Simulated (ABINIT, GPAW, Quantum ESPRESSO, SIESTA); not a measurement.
Al (Fm-3m, 1 atom in the cell) computed with different codes at matched settings

Self-consistent single point, at a second geometry (lattice scaled by 0.98). First geometry:

```xyz
1
Lattice="-2.0619 0.0000 2.0619 0.0000 2.0619 2.0619 -2.0619 2.0619 0.0000" Properties=species:S:1:pos:R:3 pbc="T T T"
Al     0.0000     0.0000     0.0000
```

Shared settings, as Quantum ESPRESSO writes them: occupations = smearing; smearing = gauss; degauss = 0.0036749 Ry; K_POINTS = automatic 11 11 11 0 0 0. Potentials and cutoffs stand in the table.

| code | model | ΔF from the first geometry (meV/atom) | pressure (GPa) | cutoff |
|---|---|---|---|---|
| Quantum ESPRESSO | PBE, PSlibrary PAW (PBE, 3 valence electrons) pseudopotentials | -14.4 | -0.04 | 35 Ry |
| GPAW | PBE, GPAW PAW datasets PBE (gpaw-data 1.0.1) | -13.3 | 0.16 | 600 eV |
| SIESTA | GGA PBE, numerical atomic orbitals TZP, PseudoDojo PBE standard norm-conserving potentials (rewritten from UPF to PSML) | -12.3 | 0.37 | grid 350 Ry |
| ABINIT | PBE, norm-conserving pseudopotentials (PseudoDojo nc-sr-05 PBE standard) | -15.4 | -0.21 | 40 Ry |

The spread over the programs that give each value: ΔF from the first geometry within 3.1 meV/atom; pressure within 0.58 GPa.

SIESTA uses small atom-centred bases, whose incompleteness enters pressures, forces and empty levels differently from a plane-wave cutoff.

The starting cell comes from a database of computed structures (which also holds hypothetical and non-ambient phases and stackings), without a prior relaxation at this level. Its lattice was rescaled by a random factor within 2.5 % of one. For this run, on top of that: lattice scaled by 0.98.

Left out of this page: Elk and FLEUR (not drawn, or without a comparable value).
